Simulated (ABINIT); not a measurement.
ABINIT run on a (111) slab of Sn (cut from a parent of space group no. 227; 6 atoms in the cell): self-consistent single point.

Computed with PBE, norm-conserving pseudopotentials (PseudoDojo nc-sr-05 PBE standard) (plane waves; ABINIT 10.0.3).

The change in words: 6 atoms deep slab; nband: 19 → 53. Reference geometry:
```yaml
crystal:
  lattice:
    - [4.60218, 0.00000, 0.00000]
    - [2.30109, 3.98561, 0.00000]
    - [0.00000, 0.00000, 16.81831]
  atoms:
    - { symbol: Sn, position: [0.58333, 0.58333, 0.41621] }
    - { symbol: Sn, position: [0.58333, 0.58333, 0.58379] }
```

Reference input (self-consistent single point, DFT, PBE, plane waves, norm-conserving pseudopotentials (PseudoDojo nc-sr-05 PBE standard)): pseudos = [Sn.upf]; ecut = 36 Ha; ixc = 11; occopt = 3; tsmear = 0.02 eV; ngkpt = 3 3 1; nshiftk = 1; shiftk = 0 0 0; potentials = PseudoDojo nc-sr-05 PBE standard; nband = 19; kptopt = 1; nstep = 80. This run's input differs from it in these lines:

```diff
@@ -3,3 +3,3 @@
 pseudos "Sn.upf"
-acell 4.6021816970 4.6021816970 16.8183080000 Angstrom
+acell 4.6021816970 4.6021816970 24.3335780000 Angstrom
 rprim
@@ -8,9 +8,13 @@
          0.0000000000    0.0000000000    1.0000000000
-natom 2
+natom 6
 ntypat 1
 znucl 50
-typat 1 1
+typat 1 1 1 1 1 1
 xcart
-         4.0269090204    2.3249369249    6.9999984276
-         4.0269090204    2.3249369249    9.8183095724
+         4.0269090204    2.3249369249    6.9999917161
+         4.0269090204    2.3249369249    9.8183067201
+         6.3279998892    3.6534723105   10.7577044988
+         6.3279998892    3.6534723105   13.5759951691
+         1.7258181516    0.9964015392   14.5153929478
+         1.7258181516    0.9964015392   17.3335862839
       Angstrom
@@ -20,3 +24,3 @@
 tsmear 0.02 eV
-nband 19
+nband 53
 kptopt 1
```

The program printed (abridged):

```
--- !BeginCycle
solver: {iscf: 7, nstep: 80, nline: 4, wfoptalg: 0, }
tolerances: {toldfe: 1.00E-09, }
...

     iter   Etot(hartree)      deltaE(h)  residm     vres2
 ETOT  1  -465.76547344679    -4.658E+02 4.945E-01 6.469E+04
 ETOT  2  -472.13197316946    -6.366E+00 1.205E-02 8.364E+04
 ETOT  3  -472.79021877540    -6.582E-01 3.317E-03 1.010E+04
 ETOT  4  -472.83086057203    -4.064E-02 1.055E-03 8.569E+03
 ETOT  5  -472.85614452718    -2.528E-02 3.951E-04 5.544E+03
   [... 71 lines left out ...]
 ETOT 77  -472.88960899902     1.720E-08 4.174E-08 9.123E-02
 ETOT 78  -472.88960956541    -5.664E-07 2.506E-08 8.160E-03
 ETOT 79  -472.88960956999    -4.573E-09 4.860E-09 1.215E-02
 ETOT 80  -472.88960964002    -7.004E-08 2.903E-08 3.462E-03

 Cartesian components of stress tensor (hartree/bohr^3)
  sigma(1 1)= -5.36414415E-06  sigma(3 2)=  0.00000000E+00
  sigma(2 2)= -5.36414391E-06  sigma(3 1)=  0.00000000E+00
  sigma(3 3)= -2.37202205E-05  sigma(2 1)=  1.77371719E-13
 scprqt:  WARNING -
  nstep=   80 was not enough SCF cycles to converge;
  maximum energy difference=  7.004E-08 exceeds toldfe=  1.000E-09

 ----iterations are completed or convergence reached----

 reduced coordinates (array xred) for    6 atoms
       0.583333333333      0.583333333361      0.287668000000
       0.583333333333      0.583333333361      0.403485500001
   [... lines left out ...]
 Fermi (or HOMO) energy (hartree) =  -0.06790   Average Vxc (hartree)=  -0.18618
   [... lines left out ...]
 prteigrs : prtvol=0 or 1, do not print more k-points.

--- !EnergyTerms
kinetic             :  2.81301566658938E+02
hartree             :  8.21416260282660E+02
xc                  : -1.32250435585136E+02
Ewald energy        :  4.52405498841517E+02
psp_core            :  9.23483186642624E+00
local_psp           : -1.67002704768159E+03
non_local_psp       : -2.34969605591240E+02
internal            : -4.72888931208425E+02
'-kT*entropy'       : -6.78431597476569E-04
total_energy        : -4.72889609640023E+02
total_energy_eV     : -1.28679806913202E+04
band_energy         : -5.60021288659125E+01
...

-Cartesian components of stress tensor (GPa)         [Pressure=  3.3784E-01 GPa]
- sigma(1 1)= -1.57818543E-01  sigma(3 2)=  0.00000000E+00
- sigma(2 2)= -1.57818536E-01  sigma(3 1)=  0.00000000E+00
- sigma(3 3)= -6.97872865E-01  sigma(2 1)=  5.21845525E-09

 Calculation completed.
```

The run ended unconverged after 80 iterations. 

The starting cell has typed, rounded lattice constants, without a prior relaxation at this level. The slab is cut from that crystal (diamond-structure tin), and its faces are unrelaxed. The cut runs through the closely spaced double layers, so each outermost atom keeps only one of its four bonds, unlike the usual (111) termination, which breaks one bond per surface atom. The run has no spin polarisation. Its lattice was rescaled by up to half a per cent.

Cost on one core of a shared machine: roughly 20 min.
